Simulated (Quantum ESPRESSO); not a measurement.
A self-consistent single point of HfO₂ (cubic fluorite structure with the Hf atom moved off its site, which leaves I4mm; 3 atoms in the cell) with Quantum ESPRESSO.

Level of theory: PBE, SSSP 1.1.2 efficiency (PBE) pseudopotentials (plane waves; Quantum ESPRESSO).

The change in words: lattice scaled by 0.98; K_POINTS: automatic 4 4 4 0 0 0 → automatic 5 5 5 0 0 0. Reference geometry:
```
CELL_PARAMETERS angstrom
      1.79066    -1.79066     2.53238
      1.79066     1.79066     2.53238
     -1.79066    -1.79066     2.53238
ATOMIC_POSITIONS crystal
  Hf 0.01974 0.99013 0.99013
  O  0.50000 0.75000 0.25000
  O  0.50000 0.25000 0.75000
```

Reference input (self-consistent single point, DFT, PBE, plane waves, SSSP 1.1.2 efficiency (PBE) pseudopotentials): ecutwfc = 60 Ry; ecutrho = 480 Ry; occupations = smearing; smearing = fermi-dirac; degauss = 0.00147 Ry; potentials = {Hf: Hf-sp.oncvpsp.upf, O: O.pbe-n-kjpaw_psl.0.1.UPF}; K_POINTS = automatic 4 4 4 0 0 0; conv_thr = 1e-10 Ry; mixing_beta = 0.4. This run's input differs from it in these lines:

```diff
@@ -9,3 +9,3 @@
   ibrav = 7,
-  celldm(1) = 6.7677255696,
+  celldm(1) = 6.6323699892,
   celldm(3) = 1.414213562373,
@@ -31,3 +31,3 @@
 K_POINTS automatic
-4 4 4  0 0 0
+5 5 5  0 0 0
```

Log, with long lists cut:

```
     Self-consistent Calculation

     iteration #  1     ecut=    60.00 Ry     beta= 0.40

     total energy              =    -196.33720563 Ry
     estimated scf accuracy    <       1.03686144 Ry

     iteration #  2     ecut=    60.00 Ry     beta= 0.40

     total energy              =    -196.60721478 Ry
     estimated scf accuracy    <       0.04081415 Ry

     iteration #  3     ecut=    60.00 Ry     beta= 0.40

     total energy              =    -196.61158750 Ry
     estimated scf accuracy    <       0.01390269 Ry

   [... 8 blocks of this kind left out ...]

     iteration # 12     ecut=    60.00 Ry     beta= 0.40

     total energy              =    -196.61496565 Ry
     estimated scf accuracy    <          1.6E-10 Ry

     iteration # 13     ecut=    60.00 Ry     beta= 0.40
     End of self-consistent calculation

     the Fermi energy is    15.8690 ev

!    total energy              =    -196.61496565 Ry
     estimated scf accuracy    <          9.2E-12 Ry
     smearing contrib. (-TS)   =       0.00000000 Ry
     internal energy E=F+TS    =    -196.61496565 Ry

     convergence has been achieved in  13 iterations

     Forces acting on atoms (cartesian axes, Ry/au):

     atom    1 type  1   force =    -0.01138830    0.01138830    0.00000000
     atom    2 type  2   force =     0.00569415   -0.00569415    0.00000000
     atom    3 type  2   force =     0.00569415   -0.00569415    0.00000000

     Total force =     0.019725     Total SCF correction =     0.000001

          total   stress  (Ry/bohr**3)                   (kbar)     P=      210.54
   0.00143018   0.00000316   0.00000000          210.39        0.47        0.00
   0.00000316   0.00143018   0.00000000            0.47      210.39        0.00
   0.00000000   0.00000000   0.00143335            0.00        0.00      210.85

   JOB DONE.
```

The run converged in 13 iterations. Against the reference run the free energy rises by 47.6 meV/atom, the pressure goes from 3.11 to 21.05 GPa, the largest force goes from 0.265 to 0.414 eV/Å and the gap on the mesh goes from 3.822 to 4.265 eV.

The starting cell has typed, rounded lattice constants, without a prior relaxation at this level. Its lattice was rescaled by up to half a per cent. One atom was moved a little off its site on purpose. For this run, on top of that: lattice scaled by 0.98. Spin-orbit coupling is off. With a pressure of about 21 GPa the cell is away from its equilibrium volume at this level. Another mesh or the band path of this cell gives a smaller gap, so this value is not converged in the mesh. The 5×5×5 mesh misses the zone-boundary points that the 4×4×4 mesh holds, so the rise in the gap between the two runs can't be put down to the compression alone.
